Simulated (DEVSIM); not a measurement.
System: Al/Ta2O5/SiO2/n-Si capacitor, at 300 K.

```tsv
layer (left to right)	material	thickness (nm)	Nd (cm⁻³)
1	Ta2O5	13.0	-
2	SiO2	1.20	-
3	Si	970	3.5e17
```

Metal gate on the left, work function 4.1 eV. Fixed charge at the semiconductor interface -3.9e10 cm⁻² (in units of +e); interface traps 5.7e10 cm⁻² eV⁻¹, uniform in energy, neutral level at 0.7 of the gap above the valence band.

Constants are typed, rounded textbook-type inputs, not results; the design itself was drawn at random and stands for no fabricated device. Values at 300 K.

| parameter | Ta2O5 | SiO2 | Si |
|---|---|---|---|
| gap (eV) | 4.4 | 9 | 1.124 |
| affinity (eV) | 3.3 | 0.9 | 4.05 |
| permittivity | 24 | 3.9 | 11.7 |
| Nc (cm⁻³) | - | - | 2.86e19 |
| Nv (cm⁻³) | - | - | 3.1e19 |

Simulated with DEVSIM: 1D Poisson equation in equilibrium, Boltzmann statistics, complete ionisation; no quantum confinement or tunnelling. Metal contacts follow the ideal Schottky-Mott rule: no Fermi-level pinning, no interface dipoles.

The interface trap density was swept, all else fixed.

```csv
interface trap density (cm^-2 eV^-1),flat-band voltage (V),threshold voltage (band bending 2φF) (V),minimum of the low-frequency capacitance (μF/cm²)
0,-0.06,-1.26,0.168
1e10,-0.06,-1.26,0.169
5.7e10,-0.06,-1.27,0.174
1e11,-0.05,-1.27,0.179
3e11,-0.05,-1.29,0.202
1e12,-0.02,-1.37,0.267
2e12,0.01,-1.47,0.346
```

From the first row to the last the flat-band voltage goes from -0.06 to 0.01. From the first row to the last the threshold voltage (band bending 2φF) goes from -1.26 to -1.47.
